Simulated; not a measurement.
System: CsCl-type CoGa. Method: r²SCAN (plane waves, PAW).

Settings: plane-wave cutoff 600 eV, 22×22×22 k mesh, Fermi–Dirac smearing of 0.038 eV (width chosen automatically), no spin polarisation, scalar-relativistic PAW data made under PBE.

Computed at the level's own relaxed cell.

```yaml
crystal:
  lattice:
    - [2.84415, 0.00000, 0.00000]
    - [0.00000, 2.84415, 0.00000]
    - [0.00000, 0.00000, 2.84415]
  atoms:
    - { symbol: Ga, position: [0.50000, 0.50000, 0.50000] }
    - { symbol: Co, position: [0.00000, 0.00000, 0.00000] }
```

Question: Give the elastic tensor (Voigt notation, GPa, ions relaxed, in the Cartesian axes of the cell as printed).

Answer: 
```
  275.8   164.8   164.8     0.0     0.0     0.0
  164.8   275.8   164.8     0.0     0.0     0.0
  164.8   164.8   275.8     0.0     0.0     0.0
    0.0     0.0     0.0   124.7     0.0     0.0
    0.0     0.0     0.0     0.0   124.7     0.0
    0.0     0.0     0.0     0.0     0.0   124.7
```

Static lattice: no zero-point or thermal effects.
